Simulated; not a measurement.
Electronic density of states of amorphous In₉Ga₉Zn₉O₃₆H₂, density 5.83 g/cm³, on a 2×2×2 Γ-centred mesh with a Gaussian width of 0.1 eV; energies count from the Fermi level. Cell and mesh are small, so fine structure isn't converged. The separate peaks between -2 eV and the Fermi level come from one dispersing conduction band caught at few k-points; the empty stretch between them is no real gap. Computed with PBE, scalar-relativistic without spin-orbit coupling (plane waves to 420 eV, PAW). Sampling: a 2×2×2 Γ-centred mesh; Fermi-Dirac width 0.02 eV; no spin polarisation. The usual formal charges leave 2 electrons over, so the level spacing at the Fermi energy parts defect or band states and needn't be the band gap. The spare electrons fill defect levels or the bottom of the conduction band, and the levels at the Fermi energy are partly filled.

A CHGNet melt-quench gave the starting glass, which DFT then relaxed. O atoms were pushed apart under 1.9 Å during the dynamics, to hinder bonds among them. The hot cell started wider than the set density and was brought back towards it in steps. It is the lowest in DFT energy of 2 quenches. It is a model cell: composition and starting density were chosen by hand, and all elements were melted together. No dispersion term was used. Its density started from a set value of 5.83 and ended at 5.83 g/cm³. Cooling (nominally 350 K/ps over its main leg) ran many orders faster than in experiment, which tends to leave more defects and strain. Values belong to this one cell and scatter from quench to quench. The volume was held where the preparation left it and the shape relaxed, at a PBE pressure of 2.0 GPa. Stress components on the final sampling reach 2.3 GPa. On a 2×2×2 Γ-centred mesh force components of up to 0.17 eV/Å stay, since the relaxation ran on the zone centre alone.

(E - EF (eV), states/(eV atom)): (-12.00, 0.00); (-11.90, 0.00); (-11.80, 0.00); (-11.70, 0.00); (-11.60, 0.00); (-11.50, 0.00); (-11.40, 0.00); (-11.30, 0.00); (-11.20, 0.00); (-11.10, 0.00); (-11.00, 0.00); (-10.90, 0.00); (-10.80, 0.00); (-10.70, 0.00); (-10.60, 0.00); (-10.50, 0.00); (-10.40, 0.00); (-10.30, 0.00); (-10.20, 0.00); (-10.10, 0.00); (-10.00, 0.00); (-9.90, 0.00); (-9.80, 0.00); (-9.70, 0.00); (-9.60, 0.00); (-9.50, 0.04); (-9.40, 0.15); (-9.30, 0.11); (-9.20, 0.11); (-9.10, 0.24); (-9.00, 0.34); (-8.90, 0.37); (-8.80, 0.36); (-8.70, 0.37); (-8.60, 0.43); (-8.50, 0.39); (-8.40, 0.35); (-8.30, 0.52); (-8.20, 0.63); (-8.10, 0.58); (-8.00, 0.66); (-7.90, 0.82); (-7.80, 0.95); (-7.70, 1.10); (-7.60, 1.21); (-7.50, 1.31); (-7.40, 1.32); (-7.30, 1.33); (-7.20, 1.35); (-7.10, 1.20); (-7.00, 0.95); (-6.90, 0.82); (-6.80, 0.71); (-6.70, 0.64); (-6.60, 0.67); (-6.50, 0.69); (-6.40, 0.66); (-6.30, 0.61); (-6.20, 0.59); (-6.10, 0.54); (-6.00, 0.55); (-5.90, 0.60); (-5.80, 0.61); (-5.70, 0.58); (-5.60, 0.56); (-5.50, 0.62); (-5.40, 0.62); (-5.30, 0.58); (-5.20, 0.62); (-5.10, 0.71); (-5.00, 0.68); (-4.90, 0.70); (-4.80, 0.71); (-4.70, 0.72); (-4.60, 0.69); (-4.50, 0.70); (-4.40, 0.75); (-4.30, 0.76); (-4.20, 0.79); (-4.10, 0.81); (-4.00, 0.83); (-3.90, 0.86); (-3.80, 0.88); (-3.70, 0.91); (-3.60, 0.87); (-3.50, 0.86); (-3.40, 0.88); (-3.30, 0.86); (-3.20, 0.84); (-3.10, 0.81); (-3.00, 0.74); (-2.90, 0.50); (-2.80, 0.26); (-2.70, 0.25); (-2.60, 0.18); (-2.50, 0.05); (-2.40, 0.00); (-2.30, 0.00); (-2.20, 0.00); (-2.10, 0.00); (-2.00, 0.00); (-1.90, 0.02); (-1.80, 0.02); (-1.70, 0.00); (-1.60, 0.00); (-1.50, 0.00); (-1.40, 0.00); (-1.30, 0.00); (-1.20, 0.00); (-1.10, 0.00); (-1.00, 0.00); (-0.90, 0.00); (-0.80, 0.00); (-0.70, 0.03); (-0.60, 0.08); (-0.50, 0.08); (-0.40, 0.04); (-0.30, 0.00); (-0.20, 0.00); (-0.10, 0.02); (0.00, 0.08); (0.10, 0.11); (0.20, 0.08); (0.30, 0.07); (0.40, 0.09); (0.50, 0.07); (0.60, 0.03); (0.70, 0.04); (0.80, 0.06); (0.90, 0.10); (1.00, 0.10); (1.10, 0.12); (1.20, 0.10); (1.30, 0.08); (1.40, 0.12); (1.50, 0.17); (1.60, 0.21); (1.70, 0.19); (1.80, 0.20); (1.90, 0.23); (2.00, 0.24); (2.10, 0.22); (2.20, 0.22); (2.30, 0.20); (2.40, 0.18); (2.50, 0.20); (2.60, 0.25); (2.70, 0.31); (2.80, 0.32); (2.90, 0.29); (3.00, 0.30); (3.10, 0.34); (3.20, 0.33); (3.30, 0.26); (3.40, 0.29); (3.50, 0.34); (3.60, 0.33); (3.70, 0.32); (3.80, 0.29); (3.90, 0.32); (4.00, 0.30); (4.10, 0.29); (4.20, 0.30); (4.30, 0.27); (4.40, 0.28); (4.50, 0.30); (4.60, 0.34); (4.70, 0.32); (4.80, 0.29); (4.90, 0.26); (5.00, 0.27); (5.10, 0.29); (5.20, 0.33); (5.30, 0.36); (5.40, 0.30); (5.50, 0.30); (5.60, 0.35)
